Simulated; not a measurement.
ZnCu$_{2}$SnSe$_{4}$ (space group I-42m, No. 121)

ZnCu₂SnSe₄ is modelled in the tetragonal space group I-42m (No. 121), Pearson symbol tI16. Cell: a = b = 5.7642 Å, c = 11.5213 Å, α = β = γ = 90.00°. Zn on 2a is surrounded by 4 Se at 2.505 Å (tetrahedral). Cu on 4d sees 4 Se at 2.430 Å (tetrahedral). Sn on 2b sees 4 Se at 2.627 Å (tetrahedral). Se on 8i is surrounded by 2 Cu at 2.430 Å and 1 Zn at 2.505 Å and 1 Sn at 2.627 Å (tetrahedral). (Neighbours: up to the widest gap in distance over summed covalent radii, below 1.35, at either atom; cation-cation and far metal-metal contacts left out.)
(The calculation used a cell of 8 atoms; values per cell refer to that cell.)

Computed with PBE, spin-orbit coupling left out, earlier PAW set. k-mesh 12×12×12 (Γ-centred); smearing 0.05 eV (Fermi–Dirac).

| Property | Value |
|---|---|
| Volume per atom | 23.93 Å³ |
| Density | 5.44 g/cm³ |
| Band gap | zero |
| Total energy | -5559.144 eV/atom (σ→0; compares only within this code and set-up) |

No phonon test of stability was made. All final runs are without spin polarisation. A zero or small gap of ZnCu2SnSe4 can be the functional's error rather than a property of the material.
